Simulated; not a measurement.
## Habitual settings against a tight run: the (110) slab of ZnSe (cut from a parent of space group no. 216; 24 atoms in the cell)

Self-consistent single point.

```xyz
24
Lattice="5.5516 0.0000 0.0000 0.0000 7.8511 0.0000 0.0000 0.0000 20.0142" Properties=species:S:1:pos:R:3 pbc="T T T"
Zn     0.0000     6.0286     7.0028
Zn     2.7758     4.0658     5.0000
Zn     2.7758     0.1402     5.0000
Zn     0.0000     2.1030     7.0028
Zn     0.0000     2.1030    11.0085
Zn     2.7758     0.1402     9.0057
Zn     2.7758     4.0658     9.0057
Zn     0.0000     6.0286    11.0085
Zn     0.0000     6.0286    15.0142
Zn     2.7758     4.0658    13.0113
Zn     2.7758     0.1402    13.0113
Zn     0.0000     2.1030    15.0142
Se     4.1637     6.0286     5.0000
Se     1.3879     0.1402     7.0028
Se     1.3879     4.0658     7.0028
Se     4.1637     2.1030     5.0000
Se     4.1637     2.1030     9.0057
Se     1.3879     4.0658    11.0085
Se     1.3879     0.1402    11.0085
Se     4.1637     6.0286     9.0057
Se     4.1637     6.0286    13.0113
Se     1.3879     0.1402    15.0142
Se     1.3879     4.0658    15.0142
Se     4.1637     2.1030    13.0113
```

Level of theory: PBE (plane waves, PAW).

Base settings: basis.ecutwfc = 30.9 Ry; kpoints.mp_grid.grid = 3 2 1; hamiltonian.xc = pbe; hamiltonian.pseudopotentials = {kind: paw} (the program's default PAW files); scf.occupations.method = cold; scf.occupations.width = 0.01 Ry.

Tight run (finer mesh or higher cutoff; not a proven limit): basis.ecutwfc: 30.9 Ry → 43.4 Ry; kpoints.mp_grid.grid: 3 2 1 → 5 3 1; scf.convergence.dr2_threshold: default (1e-07 eV) → 1e-09 eV. It gave top of the valence band (on the code's own zero) 2.39 eV; gap on the k-point mesh 1.17 eV; pressure averaged over the cell with its vacuum 2.18 GPa; largest force (vector length) 1.161 eV/Å.

Quick runs, as changes from the base:
- A: the base itself
- B: basis.ecutwfc: 30.9 Ry → 18.4 Ry; kpoints.mp_grid.grid: 3 2 1 → 1 1 1; hamiltonian.xc: pbe → lda; scf.occupations.method: cold → methfessel_paxton; scf.occupations.width: 0.01 Ry → 0.0147 Ry [LDA (PW92)]

† marks runs with another functional, U, potentials or spin treatment: their distance from the tight run is not a convergence error alone.

The count of work is k-points × plane waves × bands × iterations; it is no time. 

The starting cell comes from a database of computed structures (which also holds hypothetical and non-ambient phases and stackings), without a prior relaxation at this level. The slab is cut from that crystal, and its faces are unrelaxed. Its lattice was rescaled in the plane by a random factor within 2.5 % of one. Spin polarisation is off, though cut faces can carry moments; a gap of a slab can lie between surface states. In the base run, forces exceed 1 eV/Å.

```
run  largest miss in a force vector (eV/Å)  count of work / tight
---  -------------------------------------  ---------------------
A                                    0.009                   0.33
B†                                   0.788                  0.042
```

Left out of this page: 4 runs of the series outside the window shown, repeating another row's setting, or not comparable.

Keys are those of the program.
